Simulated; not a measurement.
What isotropic strain +0.50 % does to HgTe

The reference is HgTe in the zinc blende structure (space group F-43m, No. 216; a = 6.5728 Å).

The change: every lattice vector is stretched by 0.50 %; the atoms relax in the strained cell.

All numbers come from r2SCAN (PAW; 500 eV plane waves; without spin-orbit coupling). Γ-centred 12×12×12 mesh, Fermi–Dirac width 0.05 eV.

Space group: F-43m (No. 216) (base F-43m (No. 216))
Shortest interatomic distance: 5.405 bohr (base 5.378 bohr)
Energy relative to the base (free energy F): +1.0 meV/atom
Pressure: -0.6 GPa (base 0.0 GPa)
Band gap: zero (base zero)

Final structure:

```
HgTe
1.0
    0.00000     3.30283     3.30283
    3.30283     0.00000     3.30283
    3.30283     3.30283     0.00000
Hg Te
1 1
Direct
  0.00000   0.00000   0.00000
  0.25000   0.25000   0.25000
```

Cost of the whole job for the changed cell (relaxation, final SCF and bands): very roughly 50 core-seconds.

With Hg and Te present, leaving out spin-orbit coupling can change the band edges. No phonon test of stability was made. The final runs are not spin-polarised. The zero gap is a property of the material: HgTe is a semimetal with inverted bands, whose highest filled and lowest empty levels touch at Γ by cubic symmetry, which isotropic strain keeps.
